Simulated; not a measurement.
```xyz
19
Lattice="17.5000 0.0000 0.0000 0.0000 17.0000 0.0000 0.0000 0.0000 6.6951" Properties=species:S:1:pos:R:3 pbc="T T T"
Pt     5.7194     8.5000     4.5859
Pt     6.3721     7.1271     0.0000
Pt     6.3721     9.8729     0.0000
Pt     7.2347     5.8754     2.1092
Pt     6.9832     8.5000     2.2836
Pt     7.2347    11.1246     2.1092
Pt     7.8666     6.9699     4.4115
Pt     7.8666    10.0301     4.4115
Pt     8.7500     5.7542     0.0000
Pt     8.7500     8.5000     0.0000
Pt     8.7500    11.2458     6.6951
Pt     9.6334     6.9699     2.2836
Pt     9.6334    10.0301     2.2836
Pt    10.2653     5.8754     4.5859
Pt    10.5168     8.5000     4.4115
Pt    10.2653    11.1246     4.5859
Pt    11.1279     7.1271     6.6951
Pt    11.1279     9.8729     6.6951
Pt    11.7806     8.5000     2.1092
```

The numbers are results of PBE (plane waves to 420 eV, PAW), not measurements. Mesh 1×1×10. No spin polarisation, so a magnetic state wasn't tested. Periodic along z alone, with about 11 Å of vacuum beside it. A model structure. Only distortions within the start's symmetry and period were free. Values not marked SOC lack spin–orbit coupling. Buckling under compression is shut out by symmetry and the short period.

Say what this body is, and give its properties.

Bare Pt wire along [111], 19 atoms a period. An idealised model, cut from the bulk lattice.
* **largest distance between nuclei across the axis**: 6.06 Å
* **energy over the bulk Pt**: +1012 meV/atom
* **PBE gap**: none (under 0.01 eV)
* **work function (PBE)**: 5.10 eV
* **axial stiffness dF/dε**: 97 nN
